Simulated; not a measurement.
Start from Mg$_{2}$Ge in the anti-fluorite structure (space group Fm-3m, No. 225; a = 6.421 Å). Axes: x, y, z lie along the cube axes.

Calculations: PBE/PAW, no spin-orbit coupling.

Strains are applied to the cell and any free atomic positions relax; under biaxial strain the out-of-plane vector relaxes too.

One change was made to it. Results:

```json
[
 {"quantity": "band gap", "base": "0.17 eV", "after": "zero"},
 {"quantity": "energy relative to the base (free energy F)", "base": "0 meV/atom", "after": "+9.8 meV/atom"},
 {"quantity": "pressure (mean of the normal stresses, compression positive)", "base": "0.0 GPa", "after": "-1.8 GPa"},
 {"quantity": "shortest interatomic distance", "base": "278.0 pm", "after": "281.8 pm"}
]
```

### Question
Which change produced these results?
A. biaxial strain −2.00 %, plane normal [001], relaxed out of plane
B. biaxial strain +2.50 %, plane normal [001], relaxed out of plane
C. biaxial strain +2.00 %, plane normal [001], relaxed out of plane

### Answer
B, biaxial strain +2.50 %, plane normal [001], relaxed out of plane. For comparison, the energy relative to the base in the other runs: biaxial strain +2.00 %, plane normal [001], relaxed out of plane gives +6.3 meV/atom; biaxial strain −2.00 %, plane normal [001], relaxed out of plane gives +6.9 meV/atom.

No phonon test of stability was made. The final runs are not spin-polarised. Gaps under 0.05 eV, about the width of the smearing, are given as zero. The zero or small gap of Mg2Ge can change with the level of theory.
